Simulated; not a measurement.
Consider YN in the rock salt structure (space group Fm-3m, No. 225).

```
YN
1.0
    0.00000     2.40990     2.40990
    2.40990     0.00000     2.40990
    2.40990     2.40990     0.00000
Y N
1 1
Cartesian
  0.00000   0.00000   0.00000
  2.40990   2.40990   2.40990
```

Cartesian axes are those of the cell as printed.

All numbers come from LDA (plane waves to 420 eV, PAW, spin-orbit coupling left out).

For the base:

| Item | Result |
|---|---|
| Shortest interatomic distance | 2.410 Å |
| Pressure | 0.0 GPa |

It is then changed as follows: tensor shear ε_xy = +2.00 % (engineering shear γ = 0.0400); the atoms relax in the strained cell.

Problem. How does this affect the energy relative to the base?

Solution. The energy grows by 9.0 meV/atom.

Problem. What does the calculation give for the shortest interatomic distance after the change?

Solution. The shortest interatomic distance stays 2.410 Å.

Problem. Predict the new pressure.

Solution. The pressure (mean of the normal stresses, compression positive) remains 0.0 GPa.

A case with no gap was solved on a k-mesh chosen for an insulator, which is coarse for it. No phonon test of stability was made. All final runs are without spin polarisation.

The program is a quantum-chemistry and plane-wave code.
